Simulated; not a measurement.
Start of a relaxation of Mg0.5Zn0.5O (rock salt type, (001) cell of 16 atoms) strained to MgO (held in plane at the lattice of MgO; the alloy is one fixed pattern in a 16-atom cell, repeated, and so ordered):

```xyz
16
Lattice="6.0155 0.0000 0.0000 0.0000 6.0155 0.0000 0.0000 0.0000 4.3217" Properties=species:S:1:pos:R:3 pbc="T T T"
Zn     0.0000     0.0000     0.0000
Mg     0.0000     3.0078     0.0000
Zn     3.0078     0.0000     0.0000
Mg     3.0078     3.0078     0.0000
O      1.5039     1.5039     0.0000
O      1.5039     4.5116     0.0000
O      4.5116     1.5039     0.0000
O      4.5116     4.5116     0.0000
Zn     1.5039     1.5039     2.1608
Mg     1.5039     4.5116     2.1608
Zn     4.5116     1.5039     2.1608
Mg     4.5116     4.5116     2.1608
O      0.0000     0.0000     2.1608
O      0.0000     3.0078     2.1608
O      3.0078     0.0000     2.1608
O      3.0078     3.0078     2.1608
```

Level of theory: PBE (plane waves to 420 eV, PAW). Spin–orbit coupling is left out. Its k-point mesh 5×5×7, Fermi–Dirac width 0.01 eV.

Held fixed: cell quantities a, b, angles; free forces relaxed under 0.015 eV/Å.

### Question
What does it relax into, and how much energy is released?

### Answer
The energy falls by 0.070 eV, and the end has space group Pmmn, which the start had and the run cannot lower.

```xyz
16
Lattice="6.0155 0.0000 0.0000 0.0000 6.0155 0.0000 0.0000 0.0000 4.3313" Properties=species:S:1:pos:R:3 pbc="T T T"
Zn     0.0000    -0.0083     0.0000
Mg     0.0000     2.9993     0.0000
Zn     3.0078    -0.0083     0.0000
Mg     3.0078     2.9993     0.0000
O      1.5039     1.5298     0.0000
O      1.5039     4.4720     0.0000
O      4.5116     1.5298     0.0000
O      4.5116     4.4720     0.0000
Zn     1.5039     1.5122     2.1657
Mg     1.5039     4.5201     2.1657
Zn     4.5116     1.5122     2.1657
Mg     4.5116     4.5201     2.1657
O      0.0000    -0.0259     2.1657
O      0.0000     3.0474     2.1657
O      3.0078    -0.0259     2.1657
O      3.0078     3.0474     2.1657
```
